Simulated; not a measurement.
A computed series for ZnCu2SnSe4: element substitutions

Consider ZnCu₂SnSe₄ (space group I-4, No. 82).

```
ZnCu2SnSe4
1.0
   -2.88182     2.88182     5.76298
    2.88182    -2.88182     5.76298
    2.88182     2.88182    -5.76298
Cu Zn Sn Se
2 1 1 4
Direct
  0.00000   0.00000   0.00000
  0.75000   0.25000   0.50000
  0.25000   0.75000   0.50000
  0.50000   0.50000   0.00000
  0.63874   0.62944   0.52864
  0.10081   0.11010   0.47136
  0.37056   0.89919   0.00930
  0.88990   0.36126   0.99070
```

Each row replaces one element on all its sites; cell and atoms are relaxed.

Level of theory: plane-wave PAW DFT at the PBE level (unnamed code 420 eV), without spin-orbit coupling.

| variant | density | band gap |
|---|---|---|
| base | 5.44 g/cm³ | zero |
| Se → Br | 4.10 g/cm³ | 0.52 eV |
| Sn → Be | ? | zero |
| Sn → Pt | 6.59 g/cm³ | zero |

Problem. What belongs in the blanks?

Solution. 
- Sn → Be, density: 5.22 g/cm³

Stability against distortions was not tested. As relaxed here, ZnCu2SnBr4, BeZnCu2Se4 and ZnCu2PtSe4 are hypothetical phases, not in the database extracts checked. No Hubbard U is applied. All final runs are without spin polarisation. ZnCu2SnBr4 changed shape or symmetry markedly on relaxing and may have left the parent's structure type. ZnCu2PtSe4 has a high density of states at the Fermi level and may be magnetic at this level. Gaps under 0.05 eV, about the width of the smearing, are given as zero. A zero or small gap of ZnCu2SnSe4 can be the functional's error rather than a property of the material.
